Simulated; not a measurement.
Terminations of the (115) surface of silicon, measured from the surface '2 pairs of surface atoms bonded, B on one of 6 surface atoms (three bonds, no cap there), Cl on every dangling bond elsewhere'. Atoms come from or go to: B: alpha boron, Cl: ½ Cl2(g), Ge: germanium, H: ½ H2(g), N: ½ N2(g), P: black phosphorus, Si: silicon. ΔE is the energy of forming the row's surface from that one (negative: more stable at these reservoirs); the vacuum level's shift is aligned on the shared bottom. No zero-point or thermal terms. These are constructed structures in small cells; real faces may alloy, dewet or reconstruct in larger ones, and not all known structures of the face are among them. Slabs of about 16 Å, Fermi-Dirac smearing of 0.025 eV. Bottom of the slabs: built like the top, H on every dangling bond, free. Relaxed from the named starts with such symmetry as they have, on meshes of like density; energies extrapolated to zero smearing; spin only where a row says so; no spin-orbit coupling, no U. Brackets mark spin-polarised runs, whose order is one that fits the cell. Where a second, spin-polarised start was run, the lower counts. A dash marks a value that is undefined for that row (no clear gap, or no work function of a gapped slab) or was not read reliably on its mesh.

These are PBE (plane waves to 420 eV, PAW) values and carry that method's errors.

| surface | atoms added per 1x1 | ΔE per 1x1 (eV) | slab gap (eV) | shift of the vacuum level (eV) |
|---|---|---|---|---|
| 2 pairs of surface atoms bonded, Ge on one of 6 atoms of the third shell, no caps | -0.5 B, -2.5 Cl, +0.5 Ge | (withheld) | 0.45 | -0.77 |
| 2 pairs of surface atoms bonded, NH2 on every dangling bond (like top atoms buckled by 0.6 Å) | -0.5 B, -2.5 Cl, +6 H, +3 N, +0.5 Si | -0.21 | 1.17 | -2.20 |
| 2 pairs of surface atoms bonded, Ge on all atoms bonded under the surface atoms, Cl on every dangling bond | -0.5 B, +0.5 Cl, +3 Ge, -2.5 Si | (withheld) | 1.18 | -0.04 |
| 2 pairs of surface atoms bonded, Ge on all atoms bonded under the surface atoms, H on every dangling bond | -0.5 B, -2.5 Cl, +3 Ge, +3 H, -2.5 Si | 3.19 | – | -1.10 |
| unpaired: 0 pairs of surface atoms bonded, H on every dangling bond (like top atoms buckled by 1.1 Å) | -0.5 B, -2.5 Cl, +5 H, +0.5 Si | 3.13 | 1.19 | -1.06 |
| 2 pairs of surface atoms bonded, H on all but both atoms of one pair (paired Si at depth 0.0 Å) | -0.5 B, -2.5 Cl, +2 H, +0.5 Si | 4.02 | 0.80 | -0.93 |
| 2 pairs of surface atoms bonded, no caps [spin start, no net moment] | -0.5 B, -2.5 Cl, +0.5 Si | 5.66 | 0.47 | -0.77 |
| 2 pairs of surface atoms bonded, H on both atoms of one pair (paired Si at depth 0.0 Å) alone | -0.5 B, -2.5 Cl, +1 H, +0.5 Si | 5.10 | 0.26 | -0.80 |
| 2 pairs of surface atoms bonded, H on both atoms of one pair (paired Si at depth 1.1 Å) alone | -0.5 B, -2.5 Cl, +1 H, +0.5 Si | (withheld) | 0.80 | -0.86 |
| 2 pairs of surface atoms bonded, P on one of 6 atoms under the surface, no caps [spin, 1.0 μB a cell] | -0.5 B, -2.5 Cl, +0.5 P | 5.61 | 0.33 | -0.56 |
| 2 pairs of surface atoms bonded, B on one of 6 surface atoms (three bonds, no cap there), H on every dangling bond elsewhere (2 B–Si bonds formed) | -2.5 Cl, +2.5 H | 3.82 | 0.86 | -1.08 |
| 2 pairs of surface atoms bonded, Cl on a one-bond Si at depth 0.8 Å, H on the other 5 dangling bonds | -0.5 B, -2 Cl, +2.5 H, +0.5 Si | 2.24 | 1.18 | -0.82 |

**Question.** Fill in the missing entries.

**Answer.** 
- 2 pairs of surface atoms bonded, Ge on one of 6 atoms of the third shell, no caps, ΔE per 1x1 (eV): 5.70
- 2 pairs of surface atoms bonded, Ge on all atoms bonded under the surface atoms, Cl on every dangling bond, ΔE per 1x1 (eV): -1.34
- 2 pairs of surface atoms bonded, H on both atoms of one pair (paired Si at depth 1.1 Å) alone, ΔE per 1x1 (eV): 4.70
